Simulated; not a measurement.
Consider a 32-atom cell of (Al,Ga)N started in the wurtzite structure, site fractions Al 0.750, Ga 0.250, short-range order +0.06 in the first shell of the mixed sites (0 is random, a negative value favours unlike neighbours), space group P1 at the end. Its start:

```yaml
crystal:
  lattice:
    - [6.30189, -0.00001, 0.00004]
    - [-3.15095, 5.45734, -0.00001]
    - [0.00006, 0.00002, 10.13972]
  atoms:
    - { symbol: Al, position: [0.16624, 0.33392, 0.00022] }
    - { symbol: Al, position: [0.16679, 0.33359, 0.49808] }
    - { symbol: Al, position: [0.16799, 0.83319, 0.00137] }
    - { symbol: Al, position: [0.16702, 0.83338, 0.49718] }
    - { symbol: Ga, position: [0.66694, 0.33232, 0.00184] }
    - { symbol: Al, position: [0.66650, 0.33313, 0.49653] }
    - { symbol: Ga, position: [0.66552, 0.83365, 0.00086] }
    - { symbol: Al, position: [0.66626, 0.83333, 0.49755] }
    - { symbol: Al, position: [0.33191, 0.16617, 0.25029] }
    - { symbol: Ga, position: [0.33303, 0.16691, 0.74817] }
    - { symbol: Al, position: [0.33224, 0.66587, 0.25074] }
    - { symbol: Al, position: [0.33321, 0.66627, 0.74786] }
    - { symbol: Al, position: [0.83467, 0.16712, 0.25169] }
    - { symbol: Al, position: [0.83349, 0.16660, 0.74676] }
    - { symbol: Al, position: [0.83453, 0.66748, 0.25125] }
    - { symbol: Ga, position: [0.83326, 0.66711, 0.74693] }
    - { symbol: N, position: [0.16622, 0.33353, 0.18948] }
    - { symbol: N, position: [0.16374, 0.33706, 0.68589] }
    - { symbol: N, position: [0.16698, 0.83302, 0.19040] }
    - { symbol: N, position: [0.17065, 0.82999, 0.68424] }
    - { symbol: N, position: [0.66687, 0.33312, 0.19607] }
    - { symbol: N, position: [0.66967, 0.32990, 0.68386] }
    - { symbol: N, position: [0.66643, 0.83351, 0.19524] }
    - { symbol: N, position: [0.66243, 0.83654, 0.68566] }
    - { symbol: N, position: [0.33236, 0.16657, 0.43805] }
    - { symbol: N, position: [0.32665, 0.16337, 0.94276] }
    - { symbol: N, position: [0.33311, 0.66600, 0.43815] }
    - { symbol: N, position: [0.32617, 0.66314, 0.93722] }
    - { symbol: N, position: [0.83436, 0.16655, 0.43895] }
    - { symbol: N, position: [0.84010, 0.16993, 0.93517] }
    - { symbol: N, position: [0.83375, 0.66742, 0.43895] }
    - { symbol: N, position: [0.84090, 0.67033, 0.94060] }
```

The mixing enthalpy is taken against the end members in the wurtzite type, relaxed in the same cell and mesh.

All values below come from PBE (plane waves to 420 eV, PAW). Spin–orbit coupling is left out; PBE gaps are too small against experiment. Its k-point mesh 4×4×2, Fermi–Dirac width 0.01 eV.

```
end member  weight  volume per atom (Å³)  PBE gap (eV)
----------  ------  --------------------  ------------
AlN          0.750                 10.65          4.03
GaN          0.250                 11.76          1.71
```

Predict the alloy's volume, bond lengths, mixing enthalpy and gap.


- volume per atom = 10.93 Å³
- Al–N bonds = 1.910 Å on average, from 1.887 to 1.928 (48)
- Ga–N bonds = 1.960 Å on average, from 1.945 to 1.980 (16)
- mixing enthalpy per site of the mixed sublattice = 10 meV
- departure of the mean lattice parameter from Vegard's line = under 0.15 %, inside the noise of the relaxations
- PBE gap over the mesh and listed points off it = 3.35 eV
- gap bowing from this cell (PBE) = 0.6 eV
